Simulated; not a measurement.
BeTe under load (space group I-4m2), r2SCAN with spin-orbit coupling, rigid bands. Condition of this run: uniaxial stress zz = -2 GPa (compression positive) (the target of the relaxation). Band gap 1.99 eV, N_c = 2.00e19 cm⁻³ and N_v = 5.06e18 cm⁻³ at 300 K, conductivity masses along z (a = (0.00, 2.81, 2.90) Å; b = (2.81, 0.00, 2.90) Å; c = (2.81, 2.81, 0.00) Å) of 0.278 mₑ (electrons) and 0.432 mₑ (holes). Take k_BT = 0.02585 eV.

### Question
A film of it is 8 nm thick, with its normal along the direction named. Estimate the confinement energies in an infinite well.

### Answer
ħ²π²/(2m t²) = 0.376 eV·nm²/(m/mₑ × t²) gives 21.1 meV for electrons and 13.6 meV for holes, so the gap would widen to about 2.02 eV. Finite barriers and nonparabolic bands lower this, and with several valleys or bands the heaviest mass along the normal sets the lowest level, not this average.

### Question
Find the intrinsic carrier density and the intrinsic Fermi level.

### Answer
n_i = √(N_c N_v) exp(−E_g/2k_BT) = 1.01e19 × exp(−38.49) = 1.9e2 cm⁻³. The level lies (k_BT/2) ln(N_v/N_c) = -18 meV from mid-gap (positive towards the conduction band). Each 0.1 eV added to the gap lowers n_i by a factor of 6.9.

### Question
What built-in voltage has an abrupt junction with N_A = 1e16 and N_D = 1e18 cm⁻³, all dopants ionised?

### Answer
V_bi = E_g/e − (k_BT/e) ln(N_c N_v/(N_A N_D)) = 1.99 − 0.02585 × 9.22 = 1.75 V, for the computed gap.

Rigid bands with the computed gap; masses take one relaxation time for all states.
